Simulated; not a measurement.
Here is the system:

```xyz
5
Lattice="3.8942 0.0000 0.0000 0.0000 3.8942 0.0000 0.0000 0.0000 3.8942" Properties=species:S:1:pos:R:3 pbc="T T T"
Pb     0.0000     0.0000     0.0000
Ti     1.9471     1.9471     1.9471
O      0.0000     1.9471     1.9471
O      1.9471     1.9471     0.0000
O      1.9471     0.0000     1.9471
```

No spin polarisation.

The values are results of Kohn–Sham DFT with the r2SCAN functional, run with PAW and 500 eV plane waves, spin-orbit coupling left out, earlier PAW set, not measurements. Γ-centred 8×8×8 mesh, Fermi–Dirac width 0.05 eV.

**Question.** Predict the pressure, band gap and width of the top valence band.

**Answer.** 
```json
{
 "pressure": "6.55 GPa",
 "band_gap": "1.89 eV",
 "width_of_the_top_valence_band": "1.42 eV"
}
```

Spin-orbit coupling, missing from the scalar runs, can matter with Pb. The cells carry an imposed strain or load. No phonon test of stability was made. The final runs are not spin-polarised. The cell was made from PbTiO3 in the cubic perovskite structure (space group Pm-3m, No. 221) by this change: isotropic strain −1.05 %. Many cubic perovskites are stable only at high temperature; tilts and polar distortions were not tested. This is not the structure that PbTiO3 has at room temperature and ambient pressure.
